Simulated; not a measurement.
Here is the system:

```
Mg4Se3S
1.0
    3.84792    -5.43924     0.00000
    3.84792     5.43924     0.00000
    0.00000     0.00000     3.84701
Se S Mg
3 1 4
Cartesian
  0.00000   0.00000   0.00000
  1.92396  -2.71962   1.92350
  1.92396   2.71962   1.92350
  3.84792   0.00000   0.00000
  3.84792   2.68162   0.00000
  5.72151   0.00000   1.92350
  1.97433   0.00000   1.92350
  3.84792  -2.68162   0.00000
```

No spin polarisation.

Level of theory: PBE (PAW, no SOC). Γ-centred 6×6×9 mesh, Fermi–Dirac width 0.05 eV.

Problem. Estimate the band gap.

Solution. 1.80 eV.

Problem. What valence-band top at Γ (three highest levels, from the VBM) does the calculation give?

Solution. 0.00, -0.04, -0.09 eV.

Each cell is one ordered arrangement of few atoms, which overstates ordering effects compared with a random alloy. Whether these cells are dynamically stable was not tested. The cell was made from MgS by this change: x(Se) = 0.75, 8 atoms, Cmmm.
